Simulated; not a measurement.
A user runs the unnamed code on TaS2 (P6_3/mmc, 6 atoms in the cell) and asks whether the run is sound. The aim is a self-consistent single point with DFT, LDA (PW92), plane waves, default PAW files made with PBE.

Cell that was meant: a = 3.3385 Å, b = 3.3385 Å, c = 12.5511 Å, α = 90.00°, β = 90.00°, γ = 120.00°.

Part of the input:

Unnamed-code input:
```yaml
    - { symbol: S, position_ang: [-0.000002, 1.927496, 4.687448] }
kpoints:
  mp_grid:
    grid: [1, 1, 1]
hamiltonian:
  xc: lda
  pseudopotentials:
```

Output, abridged:

```
   [... lines left out ...]
PAW frozen core: S, regenerated for the run's functional, and the local potential with it
Initial density: superposition of atomic densities (neutral atoms: chi_scale 0, normalization atom), corrected by the library's trained network
Initial wavefunctions: pseudopotential atomic-orbital guess
Eigensolver: davidson
Functional: x = slater, c = lda
SCF iter   1: F=—  HF=-22837.417396 eV  |F-HF|=—  |Δ(HF+E_count)|=         —  Δρ=7.36e-2  dr2=1.85e1  ethr=1.77e-3  ⟨swp⟩=6.0  Hψ=135  notcnv=0
all-band conjugate gradients solve this SCF's bands
preconditioner: auto → Resta (q_TF=auto, 2.354 Å⁻¹)
SCF iter   2: F=—  HF=-22835.117458 eV  |F-HF|=—  |Δ(HF+E_count)|=    2.30e0  S|Δr|=    0.00e0  Δρ=3.95e-2  dr2=2.46e0  ethr=1.77e-3  ⟨swp⟩=4.0  Hψ=74  notcnv=0  defer=1
   [... lines left out ...]
SCF iter   7: F=—  HF=-22834.575201 eV  |F-HF|=—  |Δ(HF+E_count)|=   2.00e-5  S|Δr|=    0.00e0  Δρ=6.13e-5  dr2=7.30e-6  ethr=3.99e-7  ⟨swp⟩=2.0  Hψ=43  notcnv=0  defer=1
SCF iter   8: F=—  HF=-22834.575209 eV  |F-HF|=—  |Δ(HF+E_count)|=   8.04e-6  S|Δr|=    0.00e0  Δρ=9.50e-6  dr2=1.69e-7  ethr=1.46e-8  ⟨swp⟩=5.0  Hψ=55  notcnv=0
SCF iter   9: F=-22834.575204 eV  HF=-22834.575204 eV  |F-HF|=9.50e-10  |Δ(HF+E_count)|=   4.49e-6  S|Δr|=    0.00e0  Δρ=1.98e-6  dr2=5.94e-9  ethr=2.00e-10  ⟨swp⟩=11.0  Hψ=131  notcnv=0
SCF 1 converged in 9 iterations: F = -22834.575204 eV  dr2 = 5.94e-9
Stability not checked (fill_not_monotonic)
Free energy (F): -22834.575204 eV
Internal energy: -22834.575204 eV  (E = F + TS)
E sigma→0 (E₀):  -22834.575204 eV
Fermi energy:    10.402945 eV
--- Forces (eV/Å), atoms counted from 1 ---
  atom   1  Ta     0.00000000     0.00000000     0.00000000
  atom   2  Ta     0.00000000    -0.00000000     0.00000000
  atom   3  S      0.00000000    -0.00000000     4.38792989
  atom   4  S     -0.00000000     0.00000000    -4.38792989
   [... lines left out ...]
  atom   6  S      0.00000000    -0.00000000    -4.38792989
--- Stress (GPa, compression-positive) ---
       23.775811      -0.000000       0.000000
        0.000000      23.775811       0.000000
        0.000000       0.000000     -23.366328
  P = ⅓ Tr σ = 8.0618 GPa (80.618 kbar)
  The stress holds the Pulay correction. Without it, at fixed plane waves, as pw.x and ABINIT print it: P = 8.0400 GPa
```

### Question
Is this run sound? If not, what is wrong?

### Answer
The run is not sound. The fault is a single k-point for a small metallic cell. One k-point cannot sample the Fermi surface of a small cell. To fix it, use a converged k-point mesh. The run converged in 9 iterations without an error; against the sound input the free energy rises by 2.56 eV/atom, the pressure goes from -5.43 to 8.06 GPa and the largest force goes from 0.281 to 4.388 eV/Å.

An input that runs soundly differs in these lines (not the only fix; some lines may just follow from the change or write a value another way):
```diff
-    grid: [1, 1, 1]
+    grid: [8, 8, 2]
```

With that input, the run converged in 8 iterations: free energy E − TS (on the zero of these files) -22849.9458 eV; Fermi level (on the code's own zero) 8.71 eV; pressure -5.43 GPa; largest force (vector length) 0.281 eV/Å (DFT, LDA (PW92), plane waves, default PAW files made with PBE).

On the sound input: the starting cell comes from a database of computed structures (which also holds hypothetical and non-ambient phases and stackings), without a prior relaxation at this level. Spin polarisation is off. With a pressure of about -5 GPa the cell is away from its equilibrium volume at this level. The unnamed code's pressure includes its estimate of the finite-basis (Pulay) stress.
